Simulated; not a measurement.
Consider this model of liquid or glassy (it is in mid-quench) Ga28O42. The frame is taken from the quench, at a set temperature of 1740 K (mean kinetic temperature of the ramp that ends there 1871 K), run with the CHGNet potential and a short-range wall. O atoms were pushed apart under 1.9 Å during the dynamics, to hinder bonds among them. The volume is set by the preparation, not predicted. It is a model cell: composition and starting density were chosen by hand, and all elements were melted together. Levels lie close to the Fermi energy in this frame, and no moments were tried. The stretch lasted under a few ps.

```
Ga2O3
1.0
    9.67007     0.00000     0.00000
    0.00000     9.67007     0.00000
    0.00000     0.00000     9.67007
Ga O
28 42
Direct
  0.76214   0.18667   0.55292
  0.76677   0.82900   0.47482
  0.19938   0.89639   0.92660
  0.37416   0.91386   0.23683
  0.62646   0.88257   0.06839
  0.11963   0.33722   0.51639
  0.58712   0.70186   0.73584
  0.61235   0.40503   0.06030
  0.10303   0.64092   0.82351
  0.02751   0.70036   0.38885
  0.35910   0.87745   0.61062
  0.43260   0.16626   0.05556
  0.58608   0.04836   0.82699
  0.84704   0.81232   0.84154
  0.18465   0.13085   0.75832
  0.32970   0.37560   0.81410
  0.32332   0.13989   0.40934
  0.65962   0.40314   0.79246
  0.88657   0.11108   0.94243
  0.19176   0.51260   0.23180
  0.57430   0.27753   0.35337
  0.94343   0.92354   0.17118
  0.51547   0.60708   0.30700
  0.37770   0.66256   0.02253
  0.79011   0.52054   0.50049
  0.27568   0.58360   0.54643
  0.87167   0.57225   0.10070
  0.97045   0.37036   0.83274
  0.14453   0.73955   0.23858
  0.91143   0.84241   0.34526
  0.95219   0.55984   0.93051
  0.30639   0.62093   0.36688
  0.29035   0.83117   0.07036
  0.80564   0.02757   0.51881
  0.41943   0.69643   0.64096
  0.03827   0.51307   0.15271
  0.35596   0.18734   0.87301
  0.50307   0.77534   0.18962
  0.77186   0.35525   0.94806
  0.03379   0.81091   0.85559
  0.29511   0.41147   0.61366
  0.52971   0.92196   0.70279
  0.84926   0.77178   0.07204
  0.16607   0.13456   0.55281
  0.50324   0.46797   0.89796
  0.70994   0.52290   0.18740
  0.08698   0.05968   0.03268
  0.74020   0.30105   0.42216
  0.12445   0.69003   0.58366
  0.26116   0.95974   0.76289
  0.25857   0.57168   0.89249
  0.30933   0.93724   0.42328
  0.94837   0.18285   0.79596
  0.33238   0.10086   0.20867
  0.80563   0.04736   0.12646
  0.37179   0.50092   0.14203
  0.48280   0.14236   0.47683
  0.18349   0.34629   0.34606
  0.80182   0.76005   0.65580
  0.59122   0.72692   0.94172
  0.75576   0.98109   0.87773
  0.55353   0.26112   0.16435
  0.68138   0.52850   0.68484
  0.97339   0.44645   0.62752
  0.93714   0.53079   0.38517
  0.50922   0.44982   0.41949
  0.15315   0.30332   0.84592
  0.65389   0.69159   0.43703
  0.66645   0.21226   0.70870
  0.49314   0.99516   0.99592
```

The numbers are results of PBE, scalar-relativistic without spin-orbit coupling (plane waves to 420 eV, PAW), not measurements. Sampling: the zone centre alone; Fermi-Dirac width 0.1 eV; no spin polarisation. One k-point is coarse where levels lie close to the Fermi energy, as here: forces can move by some tenths of an eV/Å on a denser mesh.

Problem. What static pressure (without the ions' kinetic part) does the frame have on this sampling and cutoff?

Solution. 3.00 GPa

Problem. Which atoms bear the largest forces, and how large is the r.m.s. force component?

Solution. Ga18 (6.94 eV/Å along [-0.08, -0.91, 0.40]), O63 (6.66 eV/Å along [0.14, 0.68, -0.72]), O34 (5.87 eV/Å along [0.13, -0.97, -0.21]), Ga19 (5.25 eV/Å along [-0.04, -0.34, 0.94]), Ga17 (4.93 eV/Å along [-0.99, 0.00, -0.13]), O31 (4.82 eV/Å along [0.11, -0.27, -0.96]), O57 (4.67 eV/Å along [0.93, 0.38, -0.05]), Ga2 (4.59 eV/Å along [0.22, 0.93, 0.28]). The r.m.s. component is 1.56 eV/Å.
